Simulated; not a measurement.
Start from PbTe in the rock salt structure (space group Fm-3m, No. 225; a = 6.3796 Å).

Method: LDA, PAW, 420 eV (without spin-orbit coupling).

For the base:

| Property | Value |
|---|---|
| Valley order | L along ⟨111⟩ 0.57 eV; a point along ⟨110⟩, about 0.6 Å⁻¹ from Γ 1.18 eV; a point along ⟨100⟩, about 0.4 Å⁻¹ from Γ 1.70 eV |

Now apply this change: an isotropic linear strain of +3.00 %, atoms relaxed at fixed cell.

**Question.** How does this affect the energy relative to the base and valley order?

**Answer.** The energy goes up by 36 meV/atom; the valley order (the lowest conduction-band minima on the path, energy above the VBM, named in the base's zone) becomes L along ⟨111⟩ 0.74 eV; a point along ⟨110⟩, about 0.6 Å⁻¹ from Γ 1.29 eV; a point along ⟨100⟩, about 0.3 Å⁻¹ from Γ 1.74 eV (base: L along ⟨111⟩ 0.57 eV; a point along ⟨110⟩, about 0.6 Å⁻¹ from Γ 1.18 eV; a point along ⟨100⟩, about 0.4 Å⁻¹ from Γ 1.70 eV).

Spin-orbit coupling, missing from the scalar runs, can matter with Pb and Te. The levels and masses belong to the bands next to the band gap. The valleys' positions are read off a coarsely sampled path, so the apparent move of the ⟨100⟩ valley from 0.4 to 0.3 Å⁻¹ is not resolved. Whether these cells are dynamically stable was not tested.
